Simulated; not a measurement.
Consider Mo in the bcc (W type) structure (space group Im-3m, No. 229; a = 3.1115 Å; relaxed with 0.1 eV smearing). Axes: x, y, z lie along the cube axes.

Level of theory: LDA (PAW; 420 eV plane waves; without spin-orbit coupling).

Strains are applied to the cell and any free atomic positions relax.

One change was made to it. Results:

The shortest interatomic distance decreases by 0.019 bohr (5.092 bohr → 5.073 bohr); the energy grows by 0.7 meV/atom; the pressure (mean of the normal stresses, compression positive) remains 0.0 GPa.

What was done to the base?
(A) tensor shear ε_xy = +1.71 %
(B) tensor shear ε_xy = +1.43 %
(C) tensor shear ε_xy = +0.57 %
(D) tensor shear ε_xy = +2.00 %

C, tensor shear ε_xy = +0.57 %. For comparison, the energy relative to the base in the other runs: tensor shear ε_xy = +1.43 % gives +4.2 meV/atom; tensor shear ε_xy = +1.71 % gives +6.0 meV/atom; tensor shear ε_xy = +2.00 % gives +8.2 meV/atom.

Stability against distortions was not tested. All final runs are without spin polarisation.
